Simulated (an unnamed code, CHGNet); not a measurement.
## SiS2 (I-42d, No. 122, 6 atoms in the cell; start COD 1528804; the formula has other measured phases): properties by level of theory

```csv
level (code),lattice constant a (Å),c axis length (Å)
CHGNet 0.3.0,5.621,8.854
PBE (unnamed code),5.652,8.717
r²SCAN+rVV10 (unnamed code),5.461,8.728
```

Caveats: the relaxation could not lower the start's symmetry, so the cell can be a saddle point above a distorted one (CHGNet 0.3.0, PBE). The unnamed code's density-functional and Hartree–Fock values are scalar-relativistic unless marked +SOC, with PAW data made under PBE.

The computed numbers hold no vibrational or temperature effects.

The unnamed code is a quantum-chemistry and plane-wave program.
